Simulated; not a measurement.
The starting structures come from a database of crystals and need not be the phases stable at ambient conditions.

## Evanescent states of KAs4BrO6 (P6/mmm, not sure to be the ambient phase, 12 atoms a cell, 18.0 Å³ an atom, -2 GPa at this level) along the normal of (110)

These are r2SCAN (plane waves, PAW) values and carry that method's errors.

No gap correction and no spin-orbit coupling.

Energies count from the valence-band top; κ is the least over a 4×4 mesh across the current.

```csv
E (eV),κ (1/Å),where
0.09,0.124,off Γ
0.26,0.201,off Γ
0.42,0.246,off Γ
0.59,0.278,off Γ
0.77,0.299,off Γ
0.94,…,off Γ
1.10,…,Γ
1.27,…,Γ
1.45,…,Γ
1.61,…,Γ
1.78,…,Γ
1.96,…,Γ
2.12,…,Γ
2.29,…,Γ
2.46,…,Γ
2.63,…,Γ
2.81,0.218,Γ
2.98,0.197,Γ
3.15,0.171,Γ
3.31,0.137,Γ
3.48,0.086,Γ
```

Question: Complete the blanks.

Answer: 
- 0.94, κ (1/Å): 0.315
- 1.10, κ (1/Å): 0.318
- 1.27, κ (1/Å): 0.314
- 1.45, κ (1/Å): 0.309
- 1.61, κ (1/Å): 0.303
- 1.78, κ (1/Å): 0.296
- 1.96, κ (1/Å): 0.287
- 2.12, κ (1/Å): 0.277
- 2.29, κ (1/Å): 0.266
- 2.46, κ (1/Å): 0.252
- 2.63, κ (1/Å): 0.237
